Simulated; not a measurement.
The reference is CdTe in the zinc blende structure (space group F-43m, No. 216; a = 6.6180 Å).

Structures relaxed with PBE, PAW, 420 eV (scalar-relativistic without spin-orbit coupling).

Base:

Simulated powder pattern, Cu Kα1, λ = 1.54056 Å (kinematic, ideal powder, no thermal factors, no anomalous dispersion; the 8 strongest lines at most, above 2 %, up to 2θ = 90°):

```tsv
2θ (°)	I/Imax (%)	hkl
23.26	100	(111)
38.44	80	(220)
45.41	49	(311)
55.49	13	(400)
60.97	20	(331)
69.53	27	(422)
74.43	15	(511)
87.04	15	(531)
```

After one change:

Simulated powder pattern, Cu Kα1, λ = 1.54056 Å (kinematic, ideal powder, no thermal factors, no anomalous dispersion; the 8 strongest lines at most, above 2 %, up to 2θ = 90°):

| 2θ (°) | I/Imax (%) |
|---|---|
| 24.29 | 100 |
| 40.10 | 24 |
| 40.22 | 51 |
| 47.44 | 29 |
| 47.65 | 16 |
| 63.99 | 11 |
| 72.94 | 14 |
| 73.19 | 7.8 |

### Question
What was done to the base?
A. x(Pd) = 0.75, 8 atoms, Cm
B. x(Pd) = 0.5, 8 atoms, I-42d
C. x(Pd) = 0.75, 8 atoms, I-42m
D. x(Pd) = 0.333, 6 atoms, I-4m2

### Answer
B, x(Pd) = 0.5, 8 atoms, I-42d. Its volume per atom is 31.89 Å³ against 36.23 Å³, and its space group is I-42d (No. 122).

These are small ordered cells, not random alloys; other orderings at the same x differ. Stability against distortions was not tested. All final runs are without spin polarisation. CdPdTe2, CdPd3Te4 and Cd2PdTe3 have a high density of states at the Fermi level and may be magnetic at this level. Under x(Pd) = 0.75, 8 atoms, Cm and x(Pd) = 0.333, 6 atoms, I-4m2 the cell changed shape so far that it is another structure.
